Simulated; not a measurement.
## KCl, response to strain

Consider KCl in the rock salt structure (space group Fm-3m, No. 225; a = 6.381 Å). Axes: x, y, z lie along the cube axes.

Strains are applied to the cell and any free atomic positions relax; under biaxial strain the out-of-plane vector relaxes too.

Level of theory: PBE, no SOC.

| biaxial strain, plane normal [111], relaxed out of plane (%) | band gap (eV) |
|---|---|
| 0 | 5.05 |
| 0.42 | 5.02 |
| 0.83 | 5.00 |
| 1.25 | 4.97 |
| 1.67 | ? |
| 2.08 | 4.92 |
| 2.5 | 4.90 |

**Question.** Fit E_g = E₀ + Dε (ε in %) to the rows shown and predict the withheld row.

**Answer.** Least squares on the printed values gives E₀ = 5.05 eV, D = -60.3 meV per % of strain (largest residual 0.00 eV); this predicts 4.95 eV, and the run gives 4.95 eV, in agreement.

No phonon test of stability was made.
